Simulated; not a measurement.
PBE against r2SCAN: BP, x(Al) = 0.25, 8 atoms, P-43m

Consider BP in the zinc blende structure (space group F-43m, No. 216; a = 4.548 Å).

(Cell as relaxed with PBE.)

Levels (PAW): PBE (420 eV, scalar-relativistic without spin-orbit coupling); r2SCAN (500 eV, no SOC).

Each level relaxes its own structure.

| base | PBE | r2SCAN |
|---|---|---|
| volume per atom | 11.76 Å³ | 11.67 Å³ |
| lattice parameter a | 4.548 Å | 4.537 Å |
| band gap | 1.25 eV | 1.41 eV |

The change: Al replaces 25.0 % of the B, ordered in a cell of 8 atoms (starting symmetry P-43m) and fully relaxed.

```tsv
quantity	PBE	r2SCAN
shift of the gap caused by the change	-0.29 eV	-0.22 eV
hole mass (degenerate bands, along [100])	0.27, 0.31, 0.31 mₑ (at Γ)	0.27, 0.29, 0.29 mₑ (at Γ)
gap character (in this cell's own zone, which can be folded)	direct at Γ	indirect, Γ → a point along ⟨100⟩, about 0.2 Å⁻¹ from Γ
mixing energy	+0.258 eV/atom	+0.272 eV/atom
band gap	0.96 eV	1.19 eV
```

PBE's shift of the gap caused by the change lies 0.07 eV below r2SCAN's; they disagree on the gap character; PBE's mixing energy lies 0.0137 eV/atom below r2SCAN's; PBE's band gap lies 0.23 eV below r2SCAN's. Neither level is exact; r2SCAN is the comparison here, not a measurement.

Each cell is one ordered arrangement of few atoms, which overstates ordering effects compared with a random alloy. Masses are band curvatures over ±0.01 Å⁻¹ around the edge. Whether these cells are dynamically stable was not tested. Labels are those of the standard path for the cell's own space group.
